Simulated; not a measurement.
**Cohesive energy of SiF4 (I-43m, No. 217) at several levels of theory**

No measured value is used here.

```
level (code)     value (eV/atom)  cell (Å³/atom)
---------------  ---------------  --------------
LDA                5.76           13.54
PBE                4.99           19.49
PBEsol             5.25           18.17
r²SCAN             5.02           15.46
HSE06              4.86           18.46
PBE0               4.85           18.47
```

LDA, PBE, PBEsol, r²SCAN, HSE06, PBE0: the relaxation could not lower the start's symmetry, so the cell can be a saddle point above a distorted one. Each level is taken at its own relaxed cell. Cutoffs and k meshes differ between the levels. The program's density-functional and Hartree–Fock values are scalar-relativistic unless marked +SOC, with PAW data made under PBE.

The program is an electronic-structure code.
